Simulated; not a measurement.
Rock-salt NbN (cubic high-temperature form, metastable when cooled)

These are PBE (plane waves, PAW) values and carry that method's errors.

Run with plane-wave cutoff 500 eV, 10×14×1 k mesh (along the axes of the cell as run), Fermi–Dirac smearing 0.05 eV, scalar-relativistic PAW data made under PBE.

Cell: relaxed at this level.

```
Item                                  Value
--------------------------------  ---------
surface energy of the (110) face  1.98 J/m²
```

Note: symmetry holds this phase in the static calculation, where it need not be a minimum.

The slab of 16 atoms is relaxed and unreconstructed.

The computed numbers hold no vibrational or temperature effects.

Computing time: very roughly 30 core-minutes.
